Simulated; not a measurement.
Amorphous Ge24S48, 72 atoms at 2.71 g/cm³, one PBE-relaxed geometry, zone centre. Methods: PBE, scalar-relativistic without spin-orbit coupling; r2SCAN, scalar-relativistic without spin-orbit coupling. Plane waves to 420 eV (r2SCAN 500 eV). At PBE the levels at the filled edge of the gap are localised (band-tail or defect states), and the nearest spread-out levels lie 1.3 eV apart at the zone centre. All rungs ran without spin polarisation.

It comes from a melt-quench run on a machine-learned potential (CHGNet), relaxed afterwards by DFT. The hot cell started wider than the set density and was brought back towards it in steps. It is the lowest in DFT energy of 4 quenches. It is a model cell: composition and starting density were chosen by hand, and all elements were melted together. No dispersion term was used. Its density started from a set value of 2.71 and ended at 2.71 g/cm³. Cooling (nominally 86 K/ps over its main leg) ran many orders faster than in experiment, which tends to leave more defects and strain. Values belong to this one cell and scatter from quench to quench. The volume was held where the preparation left it, at a PBE pressure of 0.7 GPa. Stress components on the final sampling reach 0.9 GPa. Cycles of charging lowered its energy after that relaxation.

The relaxation ran on one k-point at (1/4, 1/4, 1/4). At PBE the level gap is 0.86 eV on a 2×2×2 Γ-centred mesh, and the spacing at the zone centre alone 0.91 eV.

Problem. What zone-centre spacing does r2SCAN give, roughly?

Solution. 1.08 eV (+0.18 eV against PBE).

The highest filled and the lowest empty state spread over these numbers of atoms (participation numbers): PBE: 8.0 and 18.3; r2SCAN: 8.0 and 16.0.
